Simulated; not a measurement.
Start of a relaxation of (AlAs)7/(GaAs)7 zinc blende (110) superlattice on InP:

```yaml
crystal:
  lattice:
    - [4.21475, 0.00000, 0.00000]
    - [0.00000, 5.95575, 0.00000]
    - [0.00000, 0.00000, 27.65187]
  atoms:
    - { symbol: Al, position: [0.00000, 0.00000, 0.00000] }
    - { symbol: As, position: [0.50000, 0.25000, 0.00000] }
    - { symbol: Al, position: [0.50000, 0.50000, 0.07121] }
    - { symbol: As, position: [0.00000, 0.75000, 0.07121] }
    - { symbol: Al, position: [0.00000, 0.00000, 0.14242] }
    - { symbol: As, position: [0.50000, 0.25000, 0.14242] }
    - { symbol: Al, position: [0.50000, 0.50000, 0.21363] }
    - { symbol: As, position: [0.00000, 0.75000, 0.21363] }
    - { symbol: Al, position: [0.00000, 0.00000, 0.28484] }
    - { symbol: As, position: [0.50000, 0.25000, 0.28484] }
    - { symbol: Al, position: [0.50000, 0.50000, 0.35606] }
    - { symbol: As, position: [0.00000, 0.75000, 0.35606] }
    - { symbol: Al, position: [0.00000, 0.00000, 0.42727] }
    - { symbol: As, position: [0.50000, 0.25000, 0.42727] }
    - { symbol: Ga, position: [0.50000, 0.50000, 0.49870] }
    - { symbol: As, position: [0.00000, 0.75000, 0.49870] }
    - { symbol: Ga, position: [0.00000, 0.00000, 0.57034] }
    - { symbol: As, position: [0.50000, 0.25000, 0.57034] }
    - { symbol: Ga, position: [0.50000, 0.50000, 0.64199] }
    - { symbol: As, position: [0.00000, 0.75000, 0.64199] }
    - { symbol: Ga, position: [0.00000, 0.00000, 0.71363] }
    - { symbol: As, position: [0.50000, 0.25000, 0.71363] }
    - { symbol: Ga, position: [0.50000, 0.50000, 0.78528] }
    - { symbol: As, position: [0.00000, 0.75000, 0.78528] }
    - { symbol: Ga, position: [0.00000, 0.00000, 0.85693] }
    - { symbol: As, position: [0.50000, 0.25000, 0.85693] }
    - { symbol: Ga, position: [0.50000, 0.50000, 0.92857] }
    - { symbol: As, position: [0.00000, 0.75000, 0.92857] }
```

Level of theory: PBE (plane waves to 420 eV, PAW). No spin–orbit coupling. Its k-point mesh 7×5×1, Fermi–Dirac width 0.01 eV.

Held fixed: cell quantities a, b, angles; free forces relaxed under 0.02 eV/Å.

What does it relax into, and how much energy is released?

The energy falls by 0.120 eV, and the end has space group Pmm2, which the start had and the run cannot lower.

```yaml
crystal:
  lattice:
    - [4.21475, 0.00000, 0.00000]
    - [0.00000, 5.95575, 0.00000]
    - [0.00000, 0.00000, 27.89404]
  atoms:
    - { symbol: Al, position: [0.00000, 0.00306, 0.00000] }
    - { symbol: As, position: [0.50000, 0.24567, 0.00013] }
    - { symbol: Al, position: [0.50000, 0.50273, 0.07119] }
    - { symbol: As, position: [0.00000, 0.74564, 0.07118] }
    - { symbol: Al, position: [0.00000, 0.00224, 0.14240] }
    - { symbol: As, position: [0.50000, 0.24575, 0.14239] }
    - { symbol: Al, position: [0.50000, 0.50219, 0.21363] }
    - { symbol: As, position: [0.00000, 0.74573, 0.21363] }
    - { symbol: Al, position: [0.00000, 0.00224, 0.28487] }
    - { symbol: As, position: [0.50000, 0.24575, 0.28488] }
    - { symbol: Al, position: [0.50000, 0.50273, 0.35608] }
    - { symbol: As, position: [0.00000, 0.74564, 0.35609] }
    - { symbol: Al, position: [0.00000, 0.00306, 0.42726] }
    - { symbol: As, position: [0.50000, 0.24567, 0.42714] }
    - { symbol: Ga, position: [0.50000, 0.50321, 0.49881] }
    - { symbol: As, position: [0.00000, 0.74824, 0.49859] }
    - { symbol: Ga, position: [0.00000, 0.00319, 0.57035] }
    - { symbol: As, position: [0.50000, 0.24820, 0.57039] }
    - { symbol: Ga, position: [0.50000, 0.50380, 0.64201] }
    - { symbol: As, position: [0.00000, 0.74825, 0.64202] }
    - { symbol: Ga, position: [0.00000, 0.00384, 0.71363] }
    - { symbol: As, position: [0.50000, 0.24828, 0.71363] }
    - { symbol: Ga, position: [0.50000, 0.50380, 0.78526] }
    - { symbol: As, position: [0.00000, 0.74825, 0.78525] }
    - { symbol: Ga, position: [0.00000, 0.00319, 0.85692] }
    - { symbol: As, position: [0.50000, 0.24820, 0.85688] }
    - { symbol: Ga, position: [0.50000, 0.50321, 0.92846] }
    - { symbol: As, position: [0.00000, 0.74824, 0.92868] }
```
